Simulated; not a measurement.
A bare Ta wire along [100], 21 atoms a period, off equilibrium:

```yaml
crystal:
  lattice:
    - [21.00000, 0.00000, 0.00000]
    - [0.00000, 21.00000, 0.00000]
    - [0.00000, 0.00000, 3.31000]
  atoms:
    - { symbol: Ta, position: [0.26357, 0.42119, 0.50000] }
    - { symbol: Ta, position: [0.26357, 0.57881, 0.50000] }
    - { symbol: Ta, position: [0.34238, 0.34238, 0.00000] }
    - { symbol: Ta, position: [0.34238, 0.50000, 0.00000] }
    - { symbol: Ta, position: [0.34238, 0.65762, 0.00000] }
    - { symbol: Ta, position: [0.42119, 0.26357, 0.50000] }
    - { symbol: Ta, position: [0.42119, 0.42119, 0.50000] }
    - { symbol: Ta, position: [0.42119, 0.57881, 0.50000] }
    - { symbol: Ta, position: [0.42119, 0.73643, 0.50000] }
    - { symbol: Ta, position: [0.50000, 0.34238, 0.00000] }
    - { symbol: Ta, position: [0.50000, 0.50000, 0.00000] }
    - { symbol: Ta, position: [0.50000, 0.65762, 0.00000] }
    - { symbol: Ta, position: [0.57881, 0.26357, 0.50000] }
    - { symbol: Ta, position: [0.57881, 0.42119, 0.50000] }
    - { symbol: Ta, position: [0.57881, 0.57881, 0.50000] }
    - { symbol: Ta, position: [0.57881, 0.73643, 0.50000] }
    - { symbol: Ta, position: [0.65762, 0.34238, 0.00000] }
    - { symbol: Ta, position: [0.65762, 0.50000, 0.00000] }
    - { symbol: Ta, position: [0.65762, 0.65762, 0.00000] }
    - { symbol: Ta, position: [0.73643, 0.42119, 0.50000] }
    - { symbol: Ta, position: [0.73643, 0.57881, 0.50000] }
```

Calculation: PBE (plane waves to 420 eV, PAW). Mesh 1×1×20. No spin polarisation, so a magnetic state wasn't tested. It repeats along c; a and b span vacuum. An idealised model, cut from the bulk lattice. Values not marked SOC lack spin–orbit coupling. Fermi–Dirac width 0.05 eV.

Q: What forces act on the atoms (eV/Å, in the order given)?

A: 
| atom | Fx | Fy | Fz |
|---|---|---|---|
| Ta1 | 1.477 | 0.505 | 0.000 |
| Ta2 | 1.477 | -0.505 | 0.000 |
| Ta3 | 0.102 | 0.102 | 0.000 |
| Ta4 | -0.947 | 0.000 | 0.000 |
| Ta5 | 0.102 | -0.102 | 0.000 |
| Ta6 | 0.505 | 1.477 | 0.000 |
| Ta7 | -0.444 | -0.444 | 0.000 |
| Ta8 | -0.444 | 0.444 | 0.000 |
| Ta9 | 0.505 | -1.477 | 0.000 |
| Ta10 | 0.000 | -0.947 | 0.000 |
| Ta11 | 0.000 | 0.000 | 0.000 |
| Ta12 | 0.000 | 0.947 | 0.000 |
| Ta13 | -0.505 | 1.477 | 0.000 |
| Ta14 | 0.444 | -0.444 | 0.000 |
| Ta15 | 0.444 | 0.444 | 0.000 |
| Ta16 | -0.505 | -1.477 | 0.000 |
| Ta17 | -0.102 | 0.102 | 0.000 |
| Ta18 | 0.947 | 0.000 | 0.000 |
| Ta19 | -0.102 | -0.102 | 0.000 |
| Ta20 | -1.477 | 0.505 | 0.000 |
| Ta21 | -1.477 | -0.505 | 0.000 |
